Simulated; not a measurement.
The parent structure is KNbO$_{3}$ in the cubic perovskite structure (space group Pm-3m, No. 221; a = 4.027 Å).

Structures relaxed with DFT with PBE, PAW potentials and a 420 eV plane-wave cutoff, without spin-orbit coupling, earlier PAW set.

Base:

Simulated powder pattern, Cu Kα1, λ = 1.54056 Å (kinematic, ideal powder, no thermal factors, no anomalous dispersion; the 14 strongest lines at most, above 2 %, up to 2θ = 90°):

```
2θ (°)  I/Imax (%)    hkl
------  ----------  -----
22.06           44  (100)
31.39          100  (110)
44.99           41  (200)
50.65           18  (210)
55.88           37  (211)
65.51           23  (220)
70.04          8.4  (221)
74.45           16  (310)
83.01          7.7  (222)
87.22          3.8  (320)
```

One thing is altered: hydrostatic tension (pressure −1 GPa).

Problem. How do the reflections move or split?

Solution. 
Simulated powder pattern, Cu Kα1, λ = 1.54056 Å (kinematic, ideal powder, no thermal factors, no anomalous dispersion; the 14 strongest lines at most, above 2 %, up to 2θ = 90°):

```
2θ (°)  I/Imax (%)    hkl
------  ----------  -----
22.01           44  (100)
31.33          100  (110)
44.90           41  (200)
50.55           18  (210)
55.77           37  (211)
65.37           23  (220)
69.89          8.4  (221)
74.28           16  (310)
82.81          7.7  (222)
87.01          3.8  (320)
```

The indices refer to the base's conventional cell; one index is shown for lines that coincide.

Load acts through the strain it causes; cell and atoms are relaxed under it. Whether these cells are dynamically stable was not tested. Many cubic perovskites are stable only at high temperature; tilts and polar distortions were not tested. This is not the structure that KNbO3 has at room temperature and ambient pressure.
